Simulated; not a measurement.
Cell and atoms of liquid or glassy (it is in mid-quench) Si$_{24}$O$_{51}$Al$_{2}$: The frame is taken from the quench, at a set temperature of 2537 K (mean kinetic temperature of the ramp that ends there 3040 K), run with the CHGNet potential and a short-range wall. O atoms were pushed apart under 1.9 Å during the dynamics, to hinder bonds among them. The volume is set by the preparation, not predicted. It is a model cell: composition and starting density were chosen by hand, and all elements were melted together. The stretch lasted under a few ps.

```
CELL_PARAMETERS angstrom
     10.45876     0.00000     0.00000
      0.00000    10.45876     0.00000
      0.00000     0.00000    10.45876
ATOMIC_POSITIONS crystal
  Si 0.34202 0.53234 0.22942
  Si 0.42605 0.18304 0.61384
  Si 0.38953 0.01971 0.26379
  Si 0.00996 0.89421 0.70971
  Si 0.67299 0.33456 0.57199
  Si 0.24086 0.64669 0.45889
  Si 0.65719 0.58082 0.34392
  Si 0.75154 0.76683 0.74965
  Si 0.09103 0.34086 0.31285
  Si 0.23465 0.13650 0.49624
  Si 0.31801 0.62879 0.68779
  Si 0.94760 0.66907 0.33977
  Si 0.07188 0.11838 0.84883
  Si 0.96730 0.54148 0.09477
  Si 0.59611 0.52482 0.78592
  Si 0.00905 0.21254 0.13305
  Si 0.14334 0.69849 0.89571
  Si 0.64295 0.88607 0.34600
  Si 0.36965 0.78628 0.06656
  Si 0.49011 0.27685 0.12297
  Si 0.67932 0.48320 0.05013
  Si 0.57146 0.95076 0.91053
  Si 0.36330 0.15376 0.89637
  Si 0.83919 0.87359 0.51483
  O  0.72261 0.97375 0.22560
  O  0.62887 0.73080 0.34008
  O  0.11370 0.22870 0.23195
  O  0.01500 0.21204 0.74768
  O  0.56662 0.50630 0.93932
  O  0.37863 0.63928 0.11256
  O  0.87509 0.18776 0.20314
  O  0.22006 0.79520 0.00696
  O  0.39867 0.39318 0.19159
  O  0.92066 0.82707 0.36404
  O  0.27941 0.72906 0.58263
  O  0.00376 0.11529 0.00700
  O  0.34738 0.65734 0.34495
  O  0.81542 0.28486 0.58998
  O  0.34474 0.91130 0.16296
  O  0.28528 0.51545 0.55381
  O  0.82814 0.53025 0.00816
  O  0.01225 0.39858 0.15354
  O  0.86722 0.84424 0.80564
  O  0.39843 0.19365 0.75768
  O  0.48270 0.61215 0.69337
  O  0.21172 0.20172 0.87687
  O  0.25457 0.60434 0.85081
  O  0.75878 0.76934 0.59280
  O  0.96724 0.92824 0.57332
  O  0.09532 0.76604 0.76194
  O  0.47471 0.91745 0.35486
  O  0.00695 0.36332 0.42798
  O  0.08927 0.15609 0.50868
  O  0.63081 0.32321 0.08256
  O  0.42616 0.00365 0.90536
  O  0.25276 0.06685 0.34860
  O  0.68048 0.08062 0.96946
  O  0.53738 0.82311 0.04677
  O  0.71931 0.97903 0.46678
  O  0.71859 0.60952 0.77643
  O  0.68520 0.55779 0.18016
  O  0.43129 0.22946 0.99900
  O  0.09294 0.97075 0.80063
  O  0.09371 0.58439 0.98842
  O  0.57060 0.21196 0.55263
  O  0.21166 0.46388 0.28842
  O  0.08662 0.63164 0.39309
  O  0.95247 0.68021 0.18886
  O  0.63356 0.88198 0.78481
  O  0.30156 0.26486 0.56205
  O  0.80628 0.61060 0.35878
  O  0.64429 0.45037 0.41339
  O  0.49692 0.15801 0.23171
  O  0.39830 0.04936 0.57276
  O  0.63228 0.38177 0.72086
  Al 0.98495 0.27683 0.58804
  Al 0.73689 0.12253 0.12034
```

The numbers are results of PBE, scalar-relativistic without spin-orbit coupling (plane waves to 420 eV, PAW), not measurements. Sampling: the zone centre alone; Fermi-Dirac width 0.1 eV; no spin polarisation.

**Question.** What static pressure (without the ions' kinetic part) does the frame have on this sampling and cutoff?

**Answer.** -2.14 GPa

**Question.** Predict the force on each atom.

**Answer.** 
```json
[
 {"atom": "Si1", "Fx": "-1.44", "Fy": "2.08", "Fz": "0.25"},
 {"atom": "Si2", "Fx": "2.96", "Fy": "3.90", "Fz": "-0.77"},
 {"atom": "Si3", "Fx": "1.40", "Fy": "-1.23", "Fz": "2.94"},
 {"atom": "Si4", "Fx": "-2.26", "Fy": "-6.32", "Fz": "4.72"},
 {"atom": "Si5", "Fx": "-1.69", "Fy": "-0.78", "Fz": "-0.36"},
 {"atom": "Si6", "Fx": "-0.79", "Fy": "-4.62", "Fz": "-0.53"},
 {"atom": "Si7", "Fx": "3.58", "Fy": "1.11", "Fz": "-3.28"},
 {"atom": "Si8", "Fx": "-3.69", "Fy": "0.04", "Fz": "-0.23"},
 {"atom": "Si9", "Fx": "2.79", "Fy": "10.61", "Fz": "0.67"},
 {"atom": "Si10", "Fx": "4.33", "Fy": "-1.79", "Fz": "-1.42"},
 {"atom": "Si11", "Fx": "1.90", "Fy": "-5.40", "Fz": "0.93"},
 {"atom": "Si12", "Fx": "-2.04", "Fy": "3.43", "Fz": "0.95"},
 {"atom": "Si13", "Fx": "2.25", "Fy": "2.62", "Fz": "2.98"},
 {"atom": "Si14", "Fx": "0.31", "Fy": "3.31", "Fz": "-2.06"},
 {"atom": "Si15", "Fx": "-3.19", "Fy": "-0.65", "Fz": "-1.79"},
 {"atom": "Si16", "Fx": "-5.29", "Fy": "-0.97", "Fz": "-3.91"},
 {"atom": "Si17", "Fx": "1.62", "Fy": "1.27", "Fz": "2.10"},
 {"atom": "Si18", "Fx": "-1.45", "Fy": "4.81", "Fz": "-2.31"},
 {"atom": "Si19", "Fx": "1.27", "Fy": "2.39", "Fz": "0.90"},
 {"atom": "Si20", "Fx": "-0.79", "Fy": "1.40", "Fz": "5.26"},
 {"atom": "Si21", "Fx": "0.00", "Fy": "-0.45", "Fz": "-0.13"},
 {"atom": "Si22", "Fx": "2.10", "Fy": "-0.44", "Fz": "4.15"},
 {"atom": "Si23", "Fx": "-2.18", "Fy": "-2.74", "Fz": "-3.22"},
 {"atom": "Si24", "Fx": "-2.43", "Fy": "1.02", "Fz": "-7.42"},
 {"atom": "O25", "Fx": "-1.87", "Fy": "-0.38", "Fz": "0.27"},
 {"atom": "O26", "Fx": "-1.88", "Fy": "1.62", "Fz": "0.81"},
 {"atom": "O27", "Fx": "5.28", "Fy": "-7.18", "Fz": "-1.08"},
 {"atom": "O28", "Fx": "-1.70", "Fy": "1.11", "Fz": "-1.57"},
 {"atom": "O29", "Fx": "0.91", "Fy": "0.04", "Fz": "-0.03"},
 {"atom": "O30", "Fx": "-0.37", "Fy": "-2.46", "Fz": "1.23"},
 {"atom": "O31", "Fx": "-1.04", "Fy": "0.15", "Fz": "-1.40"},
 {"atom": "O32", "Fx": "-0.03", "Fy": "-0.33", "Fz": "-2.33"},
 {"atom": "O33", "Fx": "2.76", "Fy": "-0.90", "Fz": "-1.20"},
 {"atom": "O34", "Fx": "-1.64", "Fy": "-0.35", "Fz": "3.91"},
 {"atom": "O35", "Fx": "-1.00", "Fy": "5.82", "Fz": "-0.03"},
 {"atom": "O36", "Fx": "1.36", "Fy": "1.38", "Fz": "-1.37"},
 {"atom": "O37", "Fx": "-0.02", "Fy": "-1.65", "Fz": "-0.94"},
 {"atom": "O38", "Fx": "0.95", "Fy": "0.56", "Fz": "-0.72"},
 {"atom": "O39", "Fx": "-0.95", "Fy": "1.29", "Fz": "-0.46"},
 {"atom": "O40", "Fx": "-1.17", "Fy": "1.51", "Fz": "1.39"},
 {"atom": "O41", "Fx": "0.97", "Fy": "-1.74", "Fz": "0.06"},
 {"atom": "O42", "Fx": "-1.01", "Fy": "0.27", "Fz": "-0.29"},
 {"atom": "O43", "Fx": "3.65", "Fy": "1.08", "Fz": "-0.89"},
 {"atom": "O44", "Fx": "2.34", "Fy": "1.75", "Fz": "1.71"},
 {"atom": "O45", "Fx": "-0.40", "Fy": "-1.21", "Fz": "2.34"},
 {"atom": "O46", "Fx": "-0.94", "Fy": "-2.91", "Fz": "1.85"},
 {"atom": "O47", "Fx": "3.90", "Fy": "-0.26", "Fz": "-6.18"},
 {"atom": "O48", "Fx": "0.61", "Fy": "-0.99", "Fz": "0.81"},
 {"atom": "O49", "Fx": "1.35", "Fy": "1.50", "Fz": "0.17"},
 {"atom": "O50", "Fx": "-1.00", "Fy": "-1.67", "Fz": "-0.69"},
 {"atom": "O51", "Fx": "2.64", "Fy": "1.53", "Fz": "-0.50"},
 {"atom": "O52", "Fx": "-1.46", "Fy": "0.43", "Fz": "3.25"},
 {"atom": "O53", "Fx": "-2.43", "Fy": "-0.04", "Fz": "0.98"},
 {"atom": "O54", "Fx": "2.83", "Fy": "0.92", "Fz": "0.45"},
 {"atom": "O55", "Fx": "-1.18", "Fy": "1.09", "Fz": "-0.37"},
 {"atom": "O56", "Fx": "2.17", "Fy": "0.53", "Fz": "0.19"},
 {"atom": "O57", "Fx": "-2.01", "Fy": "-2.38", "Fz": "-1.03"},
 {"atom": "O58", "Fx": "-1.73", "Fy": "1.10", "Fz": "-3.65"},
 {"atom": "O59", "Fx": "1.40", "Fy": "-3.62", "Fz": "0.38"},
 {"atom": "O60", "Fx": "2.84", "Fy": "4.02", "Fz": "-0.26"},
 {"atom": "O61", "Fx": "-2.94", "Fy": "-0.20", "Fz": "2.03"},
 {"atom": "O62", "Fx": "-0.65", "Fy": "1.17", "Fz": "0.04"},
 {"atom": "O63", "Fx": "1.65", "Fy": "5.68", "Fz": "2.56"},
 {"atom": "O64", "Fx": "-4.82", "Fy": "-1.18", "Fz": "2.32"},
 {"atom": "O65", "Fx": "0.61", "Fy": "2.34", "Fz": "0.12"},
 {"atom": "O66", "Fx": "-2.14", "Fy": "-1.94", "Fz": "0.39"},
 {"atom": "O67", "Fx": "2.04", "Fy": "0.80", "Fz": "2.52"},
 {"atom": "O68", "Fx": "1.38", "Fy": "-3.93", "Fz": "-4.47"},
 {"atom": "O69", "Fx": "0.05", "Fy": "-1.42", "Fz": "0.53"},
 {"atom": "O70", "Fx": "-0.55", "Fy": "0.04", "Fz": "-2.03"},
 {"atom": "O71", "Fx": "4.44", "Fy": "-1.41", "Fz": "2.57"},
 {"atom": "O72", "Fx": "-1.48", "Fy": "-3.28", "Fz": "3.77"},
 {"atom": "O73", "Fx": "-1.70", "Fy": "-0.95", "Fz": "-1.07"},
 {"atom": "O74", "Fx": "-4.23", "Fy": "-5.18", "Fz": "-2.88"},
 {"atom": "O75", "Fx": "-0.62", "Fy": "2.21", "Fz": "-0.60"},
 {"atom": "Al76", "Fx": "-0.26", "Fy": "-1.79", "Fz": "-1.16"},
 {"atom": "Al77", "Fx": "-0.19", "Fy": "-3.18", "Fz": "2.18"}
]
```
(forces in eV/Å)
